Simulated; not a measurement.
## What H interstitial (started 1.49 Å from the nearest host atom), symmetric start does to MgO

The parent structure is a 24-atom supercell of MgO in the rock salt structure (space group Fm-3m, No. 225; a = 4.2141 Å) at its relaxed geometry.

Now apply this change: one H atom is added halfway between two neighbouring O atoms, which is also halfway between two Mg atoms, starting 1.49 Å from all four, atoms relaxed at fixed cell.

Method: DFT with PBEsol, PAW potentials and a 420 eV plane-wave cutoff, scalar-relativistic without spin-orbit coupling. Settings: 5×4×5 k-points, 0.01 eV Fermi–Dirac smearing.

```json
[
 {"quantity": "pressure", "base": "0.0 GPa", "changed": "5.6 GPa", "shift": "+5.6 GPa"},
 {"quantity": "gap of the supercell", "base": "4.62 eV", "changed": "zero", "shift": "–"},
 {"quantity": "largest displacement of a host atom from its site in the perfect cell", "base": "–", "changed": "0.21 Å", "shift": "–"},
 {"quantity": "final site of the added atom", "base": "–", "changed": "2 Mg at 1.69 Å and 2 O at 1.70 Å (each pair linear through H)", "shift": "–"}
]
```

MgO itself is non-magnetic; the defect cell's magnetic state is the one reached from the starting moments. The cell is small, so the values are those of an ordered compound at a high defect concentration; dilute-limit values will differ. The mesh was chosen for an insulator and is coarse for the gapless case. The defect started on the symmetric site and kept its symmetry, so it may sit on a saddle. Seeded moments were not kept for H interstitial (started 1.49 Å from the nearest host atom). The defect cell is spin-polarised and ends with 0.2 μB, a fractional moment that hangs on the mesh and smearing.
